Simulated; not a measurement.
Start of a relaxation of ZrS2 on ZrSe2 (ZrSe2 octahedral (1T); ZrS2 octahedral (1T); layers strained to one cell):

```yaml
crystal:
  lattice:
    - [3.75505, 0.00000, 0.00000]
    - [-1.87752, 3.25197, 0.00000]
    - [0.00000, 0.00000, 27.16000]
  atoms:
    - { symbol: Se, position: [0.66667, 0.33333, 0.33137] }
    - { symbol: Zr, position: [0.00000, 0.00000, 0.38954] }
    - { symbol: Se, position: [0.33333, 0.66667, 0.44772] }
    - { symbol: S, position: [0.00000, 0.00000, 0.56186] }
    - { symbol: Zr, position: [0.33333, 0.66667, 0.61524] }
    - { symbol: S, position: [0.66667, 0.33333, 0.66863] }
```

Level of theory: PBE+D3(BJ) (plane waves to 420 eV, PAW). Spin–orbit coupling is left out. Its k-point mesh 9×9×1, Fermi–Dirac width 0.01 eV. A dipole correction is on.

Held fixed: the whole cell; free forces relaxed under 0.012 eV/Å.

What does it relax into, and how much energy is released?

The energy falls by 0.024 eV, and the end has space group P3m1, which the start had and the run cannot lower; the largest move of an atom within the cell is 0.102 Å (S6).

```yaml
crystal:
  lattice:
    - [3.75505, 0.00000, 0.00000]
    - [-1.87752, 3.25197, 0.00000]
    - [0.00000, 0.00000, 27.16000]
  atoms:
    - { symbol: Se, position: [0.66667, 0.33333, 0.33306] }
    - { symbol: Zr, position: [0.00000, 0.00000, 0.39172] }
    - { symbol: Se, position: [0.33333, 0.66667, 0.45022] }
    - { symbol: S, position: [0.00000, 0.00000, 0.56142] }
    - { symbol: Zr, position: [0.33333, 0.66667, 0.61307] }
    - { symbol: S, position: [0.66667, 0.33333, 0.66487] }
```
